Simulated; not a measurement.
Start of a relaxation of a (7,0) gold nanotube:

```yaml
crystal:
  lattice:
    - [17.50000, 0.00000, 0.00000]
    - [0.00000, 17.00000, 0.00000]
    - [0.00000, 0.00000, 4.74582]
  atoms:
    - { symbol: Au, position: [0.65716, 0.57791, 0.50000] }
    - { symbol: Au, position: [0.67443, 0.50000, 0.00000] }
    - { symbol: Au, position: [0.53882, 0.67506, 0.50000] }
    - { symbol: Au, position: [0.60876, 0.64039, 0.00000] }
    - { symbol: Au, position: [0.39124, 0.64039, 0.50000] }
    - { symbol: Au, position: [0.46118, 0.67506, 0.00000] }
    - { symbol: Au, position: [0.32557, 0.50000, 0.50000] }
    - { symbol: Au, position: [0.34284, 0.57791, 0.00000] }
    - { symbol: Au, position: [0.39124, 0.35961, 0.50000] }
    - { symbol: Au, position: [0.34284, 0.42209, 0.00000] }
    - { symbol: Au, position: [0.53882, 0.32494, 0.50000] }
    - { symbol: Au, position: [0.46118, 0.32494, 0.00000] }
    - { symbol: Au, position: [0.65716, 0.42209, 0.50000] }
    - { symbol: Au, position: [0.60876, 0.35961, 0.00000] }
```

Method: PBE (plane waves to 420 eV, PAW). Mesh 1×1×14. No spin polarisation. One-dimensional cell, images about 11 Å apart. A hypothetical model, rolled from the flat sheet. Values not marked SOC lack spin–orbit coupling. Fermi–Dirac width 0.05 eV. Atoms and the period are free.

Problem. What does it relax into, and how much energy is released?

Solution. The free energy falls by 0.567 eV a period.

```yaml
crystal:
  lattice:
    - [17.50000, 0.00000, 0.00000]
    - [0.00000, 17.00000, 0.00000]
    - [0.00000, 0.00000, 4.71807]
  atoms:
    - { symbol: Au, position: [0.66478, 0.58169, 0.50000] }
    - { symbol: Au, position: [0.68289, 0.50000, 0.00000] }
    - { symbol: Au, position: [0.54070, 0.68355, 0.50000] }
    - { symbol: Au, position: [0.61403, 0.64720, 0.00000] }
    - { symbol: Au, position: [0.38597, 0.64720, 0.50000] }
    - { symbol: Au, position: [0.45930, 0.68355, 0.00000] }
    - { symbol: Au, position: [0.31711, 0.50000, 0.50000] }
    - { symbol: Au, position: [0.33522, 0.58169, 0.00000] }
    - { symbol: Au, position: [0.38597, 0.35280, 0.50000] }
    - { symbol: Au, position: [0.33522, 0.41831, 0.00000] }
    - { symbol: Au, position: [0.54070, 0.31645, 0.50000] }
    - { symbol: Au, position: [0.45930, 0.31645, 0.00000] }
    - { symbol: Au, position: [0.66478, 0.41831, 0.50000] }
    - { symbol: Au, position: [0.61403, 0.35280, 0.00000] }
```
